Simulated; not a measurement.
Consider the energy of one form of WO3 over another. The value is E(A) − E(B), in meV per atom.

A: WO3 (ReO3 type, Pm-3m), 4 atoms in the cell; this is a cell whose start was taken from, or built on, an entry of a structure database, and that this text hasn't matched to a measured one; spin state with PBE: run without spin, k-point mesh 10×10×10 on the run's own vectors.
```yaml
crystal:
  lattice:
    - [3.82614, 0.00000, 0.00000]
    - [0.00000, 3.82614, 0.00000]
    - [0.00000, 0.00000, 3.82614]
  atoms:
    - { symbol: W, position: [0.00000, 0.00000, 0.00000] }
    - { symbol: O, position: [0.00000, 0.00000, 0.50000] }
    - { symbol: O, position: [0.50000, 0.00000, 0.00000] }
    - { symbol: O, position: [0.00000, 0.50000, 0.00000] }
```

B: WO3 (Pbca), 32 atoms in the cell; this is a cell whose start was taken from, or built on, an entry of a structure database, and that this text hasn't matched to a measured one; spin state with PBE: run without spin, k-point mesh 5×5×5 on the run's own vectors.
```yaml
crystal:
  lattice:
    - [0.00000, -7.52410, 0.00000]
    - [-7.72129, 0.00000, -0.01193]
    - [0.01280, 0.00000, -7.86872]
  atoms:
    - { symbol: W, position: [0.75486, 0.52734, 0.77970] }
    - { symbol: W, position: [0.24514, 0.47266, 0.22030] }
    - { symbol: W, position: [0.25486, 0.47266, 0.72030] }
    - { symbol: W, position: [0.74514, 0.52734, 0.27970] }
    - { symbol: W, position: [0.75499, 0.02730, 0.72030] }
    - { symbol: W, position: [0.24501, 0.97270, 0.27970] }
    - { symbol: W, position: [0.25499, 0.97270, 0.77970] }
    - { symbol: W, position: [0.74501, 0.02730, 0.22030] }
    - { symbol: O, position: [0.76330, 0.01130, 0.99640] }
    - { symbol: O, position: [0.23670, 0.98870, 0.00360] }
    - { symbol: O, position: [0.26330, 0.98870, 0.50360] }
    - { symbol: O, position: [0.73670, 0.01130, 0.49640] }
    - { symbol: O, position: [0.76289, 0.51132, 0.50363] }
    - { symbol: O, position: [0.23711, 0.48868, 0.49637] }
    - { symbol: O, position: [0.26289, 0.48868, 0.99637] }
    - { symbol: O, position: [0.73711, 0.51132, 0.00363] }
    - { symbol: O, position: [0.00078, 0.00034, 0.73655] }
    - { symbol: O, position: [0.99922, 0.99966, 0.26345] }
    - { symbol: O, position: [0.50078, 0.99966, 0.76345] }
    - { symbol: O, position: [0.49922, 0.00034, 0.23655] }
    - { symbol: O, position: [0.50077, 0.49903, 0.73696] }
    - { symbol: O, position: [0.49923, 0.50097, 0.26304] }
    - { symbol: O, position: [0.00077, 0.50097, 0.76304] }
    - { symbol: O, position: [0.99923, 0.49903, 0.23696] }
    - { symbol: O, position: [0.24985, 0.74182, 0.75340] }
    - { symbol: O, position: [0.75015, 0.25818, 0.24660] }
    - { symbol: O, position: [0.74985, 0.25818, 0.74660] }
    - { symbol: O, position: [0.25015, 0.74182, 0.25340] }
    - { symbol: O, position: [0.24919, 0.24179, 0.74658] }
    - { symbol: O, position: [0.75081, 0.75821, 0.25342] }
    - { symbol: O, position: [0.74919, 0.75821, 0.75342] }
    - { symbol: O, position: [0.25081, 0.24179, 0.24658] }
```

Computed with an electronic-structure code (plane waves, PAW), the program's default PAW set, cutoff 420 eV. The structures are at rest with PBE; other levels are single points on them. HSE06 runs on coarser k-point meshes, mended by the PBE difference between the two meshes. Neutral cells; Fermi-Dirac smearing of at most 0.05 eV in the solids, energies taken to zero width. The lattices are those relaxed with PBE, so at other levels the solids can be strained. Larger cells are relaxed from a start prepared with the learned potential CHGNet, on a coarser mesh till forces fall under 0.03 eV/Å, which some starts already meet. A dispersion term (D3(BJ), or D4 for r2SCAN) was computed beside these levels and is taken off wherever the name lacks it. Nuclei at rest; no vibrational terms. Cubic WO3 (A) is at rest only because its symmetry holds the atoms in place: it is the undistorted parent structure, not a local minimum, and would gain energy by W moving off-centre and octahedra tilting. Spin-orbit coupling is left out. The d electrons get no Hubbard U.

Q: What value does HSE06 give?

A: 52 meV/atom for A less B, so WO3 (Pbca) (B) lies lower.

The program is a quantum-chemistry and plane-wave code.
